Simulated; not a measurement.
Given:

```xyz
5
Lattice="4.2272 0.0000 0.0000 0.0000 4.2272 0.0000 0.0000 0.0000 4.3540" Properties=species:S:1:pos:R:3 pbc="T T T"
Ba     0.0000     0.0000     0.0000
Zr     2.1136     2.1136     2.1770
O      2.1136     0.0000     2.1770
O      0.0000     2.1136     2.1770
O      2.1136     2.1136     0.0000
```

No spin polarisation.

Calculations: PBE, PAW, 420 eV (no SOC). Settings: 8×8×8 k-points, 0.05 eV Fermi–Dirac smearing.

Predict the band gap, stress and smallest direct gap.


- Band gap = 3.04 eV
- Stress (xx, yy, zz, yz, xz, xy; compression positive) = (-2.20, -2.20, -7.42, 0.00, 0.00, 0.00) GPa
- Smallest direct gap = 3.31 eV

The cells carry an imposed strain or load. No phonon test of stability was made. The cell was made from BaZrO3 in the cubic perovskite structure (space group Pm-3m, No. 221) by this change: uniaxial strain ε_zz = +3.00 %.
